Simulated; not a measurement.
Consider CrO$_{2}$ in the rutile structure (space group P4_2/mnm, No. 136; a = 4.445 Å, c = 2.921 Å; ferromagnetic).

(Cell as relaxed with PBE.)

Levels (PAW): PBE (420 eV, no spin-orbit coupling); PBEsol+U (U_eff on d states: Cr 3.70 eV) (PAW; 420 eV plane waves; no spin-orbit coupling).

Each level relaxes its own structure.

```csv
quantity,PBE,PBEsol+U
volume per atom,9.62 Å³,?
lattice parameter a,4.445 Å,?
lattice parameter c,2.921 Å,?
band gap,zero,?
magnetic state,ferromagnetic,?
largest site moment,1.75 μB,?
```

Question: Predict the PBEsol+U column.

Answer: 
- volume per atom, PBEsol+U: 9.54 Å³
- lattice parameter a, PBEsol+U: 4.416 Å
- lattice parameter c, PBEsol+U: 2.936 Å
- band gap, PBEsol+U: zero
- magnetic state, PBEsol+U: ferromagnetic
- largest site moment, PBEsol+U: 2.01 μB

PBE's volume per atom lies 0.072 Å³ above PBEsol+U's (0.8 %); PBE's lattice parameter a lies 0.0282 Å above PBEsol+U's (0.6 %); PBE's lattice parameter c lies 0.015 Å below PBEsol+U's (0.5 %); PBE's largest site moment lies 0.26 μB below PBEsol+U's; the two agree on the band gap and magnetic state. Neither level is exact; PBEsol+U is the comparison here, not a measurement.

Stability against distortions was not tested. No Hubbard U is applied in the runs without +U and the magnetic state is the run's own (CrO2 ferromagnetic); both runs started from ferromagnetic moments, the order that CrO2 has in nature. The U values are a database's picks, fitted on other projectors than the ortho-atomic ones used here.
